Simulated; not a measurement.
AlP (F-43m), the program with r2SCAN, rigid bands: Condition of this run: functional r2SCAN on the same cell. band gap 1.92 eV, N_c = 1.66e19 cm⁻³ and N_v = 9.48e19 cm⁻³ at 300 K, conductivity masses of 0.337 mₑ (electrons) and 0.608 mₑ (holes). Take k_BT = 0.02585 eV.

### Question
A film of it is 2 nm thick. Estimate the confinement energies in an infinite well.

### Answer
ħ²π²/(2m t²) = 0.376 eV·nm²/(m/mₑ × t²) gives 279 meV for electrons and 155 meV for holes, so the gap would widen to about 2.35 eV. Finite barriers and nonparabolic bands lower this, and with several valleys or bands the heaviest mass along the normal sets the lowest level, not this average.

### Question
What thermal injection velocity √(2k_BT/πm) limits a ballistic channel?

### Answer
9.27e6 cm/s for electrons and 6.90e6 cm/s for holes, a ratio of √(m_h/m_e) = 1.34, for dilute carriers.

### Question
Find the intrinsic carrier density and the intrinsic Fermi level.

### Answer
n_i = √(N_c N_v) exp(−E_g/2k_BT) = 3.97e19 × exp(−37.13) = 3.0e3 cm⁻³. The level lies (k_BT/2) ln(N_v/N_c) = 23 meV from mid-gap (positive towards the conduction band). Each 0.1 eV added to the gap lowers n_i by a factor of 6.9.

Rigid, parabolic bands with the computed gap; masses take one relaxation time for all states. Spin-orbit coupling is left out; where it splits the top of the valence band, N_v and the p-type Seebeck coefficient come out somewhat high without it. Geometry: cell and atoms relaxed with PBEsol.
